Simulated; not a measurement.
Subject: the energy of the reaction as written. Reaction: 2 cell B + H2 (gas) → cell A. The sign is products less reactants.

Cell A: a slab of Al (fcc, Fm-3m) cut along (111), 16 atoms, oblique cell of 5.71 × 2.86 Å (14.1 Å²), symmetry P2/m, 15.9 Å thick under 15 Å of vacuum, in-plane vectors held at the crystal's; planes from bottom to top: H | Al2 × 7 | H; added, foreign or displaced atoms, above the top plane and below the bottom plane: two times H bound to 3 Al at 1.92–1.93 Å; spin state with PBE: run without spin, k-point mesh 9×18×1.
```yaml
crystal:
  lattice:
    - [5.71499, 0.00000, 0.00000]
    - [1.42875, 2.47466, 0.00000]
    - [0.00000, 0.00000, 31.09679]
  atoms:
    - { symbol: Al, position: [0.01151, 0.98849, 0.27533] }
    - { symbol: Al, position: [0.16172, 0.33828, 0.35092] }
    - { symbol: Al, position: [0.82871, 0.67129, 0.42452] }
    - { symbol: Al, position: [0.00000, 0.00000, 0.50000] }
    - { symbol: Al, position: [0.17129, 0.32871, 0.57548] }
    - { symbol: Al, position: [0.83828, 0.66172, 0.64908] }
    - { symbol: Al, position: [0.98849, 0.01151, 0.72467] }
    - { symbol: Al, position: [0.49127, 0.00873, 0.27527] }
    - { symbol: Al, position: [0.66472, 0.33528, 0.34808] }
    - { symbol: Al, position: [0.33373, 0.66627, 0.42511] }
    - { symbol: Al, position: [0.50000, 0.00000, 0.50000] }
    - { symbol: Al, position: [0.66627, 0.33373, 0.57489] }
    - { symbol: Al, position: [0.33528, 0.66472, 0.65192] }
    - { symbol: Al, position: [0.50873, 0.99127, 0.72473] }
    - { symbol: H, position: [0.16994, 0.33006, 0.75508] }
    - { symbol: H, position: [0.83006, 0.66994, 0.24492] }
```

Cell B: a slab of Al (fcc, Fm-3m) cut along (111), 7 atoms, hexagonal cell of 2.86 Å (7.1 Å²), symmetry P-3m1, 14.0 Å thick under 16 Å of vacuum, in-plane vectors held at the crystal's; planes from bottom to top: Al × 7; all atoms within 0.5 Å of the crystal's sites, so no reconstruction; spin state with PBE: run without spin, k-point mesh 18×18×1.
```yaml
crystal:
  lattice:
    - [2.85750, 0.00000, 0.00000]
    - [1.42875, 2.47466, 0.00000]
    - [0.00000, 0.00000, 29.99882]
  atoms:
    - { symbol: Al, position: [0.00000, 0.00000, 0.26664] }
    - { symbol: Al, position: [0.33333, 0.33333, 0.34499] }
    - { symbol: Al, position: [0.66667, 0.66667, 0.42211] }
    - { symbol: Al, position: [0.00000, 0.00000, 0.50000] }
    - { symbol: Al, position: [0.33333, 0.33333, 0.57789] }
    - { symbol: Al, position: [0.66667, 0.66667, 0.65501] }
    - { symbol: Al, position: [0.00000, 0.00000, 0.73336] }
```

Reference: an isolated H2 molecule (singlet) in a box of 11 × 11 × 13 Å.

Computed with an electronic-structure code (plane waves, PAW), the program's default PAW set, cutoff 420 eV, 500 eV for r2SCAN. The structures are at rest with PBE, within the held lattices; other levels are single points on them. Neutral cells; Fermi-Dirac smearing of at most 0.10 eV in the solids, energies taken to zero width. The lattices are those relaxed with PBE, so at other levels the solids can be strained, which adds to the spread. A dispersion term (D3(BJ), or D4 for r2SCAN) was computed beside these levels and is taken off wherever the name lacks it. No zero-point or thermal terms. Cells are local rest points, mostly with their start's symmetry. No correction for cell size. Cell A has symmetry P2/m and got no random move, so less symmetric positions, which may lie lower, weren't tried.

### Question
Give the value at the level r2SCAN.

### Answer
0.50 eV, for 2 cell B + H2 (gas) → cell A.

### Question
List the value at the remaining levels and say how far they part.

### Answer
```json
[
 {"Level": "PBE", "value (eV)": "0.52", "less r2SCAN": "0.02"}
]
```

The levels span only 0.02 eV, too little to tell them apart.

The program is an electronic-structure code.
